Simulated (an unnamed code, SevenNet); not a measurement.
For antifluorite Rb2S, the machine-learned potential SevenNet-0 (trained on PBE and PBE+U data) gives:

```
Quantity               Result
-------------------  --------
lattice parameter a   7.838 Å
bulk modulus B0      15.3 GPa
```

What does HSE06 (unnamed code, PAW) give for the same quantities?


- lattice constant a: 7.782 Å (falls by 0.7 %)
- bulk modulus: 16.9 GPa (goes up by 10 %)

Changes are worked out from the printed values.

Unless a cell is named, each level is at its own relaxed cell (SevenNet-0 40.13, HSE06 39.28 Å³/atom).

The unnamed code's density-functional and Hartree–Fock values are scalar-relativistic unless marked +SOC, with PAW data made under PBE.
